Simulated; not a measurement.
Data:

```yaml
crystal:
  lattice:
    - [4.22359, 0.00000, 0.00000]
    - [0.00000, 4.37506, 0.00000]
    - [0.00000, 0.00000, 2.79265]
  atoms:
    - { symbol: Co, position: [0.23207, 0.17277, 0.50000] }
    - { symbol: Co, position: [0.73207, 0.32723, 0.00000] }
    - { symbol: Co, position: [0.76793, 0.82723, 0.50000] }
    - { symbol: Co, position: [0.26793, 0.67277, 0.00000] }
    - { symbol: N, position: [0.50000, 0.50000, 0.50000] }
    - { symbol: N, position: [0.00000, 0.00000, 0.00000] }
```

No spin polarisation.

Calculations: PBEsol, no spin-orbit coupling. k-mesh 11×11×17 (Γ-centred); smearing 0.05 eV (Fermi–Dirac).

Question: Estimate the band gap.

Answer: Zero.

Question: What pressure (mean of the normal stresses, compression positive) does the calculation give?

Answer: 7.7 GPa.

Question: What space group does the calculation give?

Answer: Pnnm (No. 58).

The cells carry an imposed strain or load. Whether these cells are dynamically stable was not tested. The final runs are not spin-polarised. The cell was made from Co2N (space group Pnnm, No. 58; non-magnetic) by this change: uniaxial strain ε_yy = −2.41 %.
